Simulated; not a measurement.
Base system: MgTe in the wurtzite structure (space group P6_3mc, No. 186; a = 4.608 Å, c = 7.501 Å). Axes: x lies along a and z along c of the hexagonal cell.

The change: tensor shear ε_xy = −0.69 % (engineering shear γ = -0.0138); the atoms relax in the strained cell.

Levels (PAW): PBE (420 eV, no spin-orbit coupling); r2SCAN (500 eV, without spin-orbit coupling); HSE06 (420 eV, no spin-orbit coupling); PBE+SOC (420 eV, noncollinear with spin-orbit coupling).

One geometry, relaxed with PBE, under each level:

The valence-band top lists the three highest levels at Γ (Kramers pairs under SOC), from the VBM.

```tsv
level	band gap	lowest conduction level above the VBM at special points	valence-band top at Γ	electron mass	pressure
PBE	2.35 eV	Γ 2.35 eV; A 3.11 eV; Y₂ 3.17 eV; E 3.19 eV	0.00, -0.02, -0.05 eV	0.16 mₑ along z, 0.18 mₑ across (at Γ)	-0.01 GPa
r2SCAN	3.04 eV	Γ 3.04 eV; A 3.56 eV; Y₂ 3.62 eV; E 3.67 eV	–	0.18 mₑ along z, 0.20 mₑ across (at Γ)	-0.71 GPa
HSE06	3.20 eV	Γ 3.20 eV; A 3.86 eV; Y₂ 3.92 eV	–	–	–
PBE+SOC	?	?	?	?	0.02 GPa
```

Give the withheld PBE+SOC results.


- PBE+SOC, band gap: 2.10 eV
- PBE+SOC, lowest conduction level above the VBM at special points: Γ 2.10 eV; A 2.85 eV; Y₂ 2.91 eV; E 2.93 eV
- PBE+SOC, valence-band top at Γ: 0.00, -0.03, -0.51 eV
- PBE+SOC, electron mass: 0.16 mₑ along z, 0.17 mₑ across (at Γ)

Single points use the geometry relaxed with PBE. Their cutoffs differ, which shifts pressures a little. The spin-orbit shifts are approximate. Spin-orbit coupling, missing from the scalar runs, can matter with Te. The third PBE+SOC level at Γ is not the split-off partner of the top two: it comes from the further Te p levels that wurtzite's doubled cell folds to Γ, and the split-off band lies deeper. Effective masses come from finite differences of ±0.01 Å⁻¹. Whether these cells are dynamically stable was not tested. k-point labels are those of the strained cell's monoclinic Brillouin zone (P2_1): A and Y₂ both derive from the M points of hexagonal wurtzite, so A is not the hexagonal A point on the c axis.
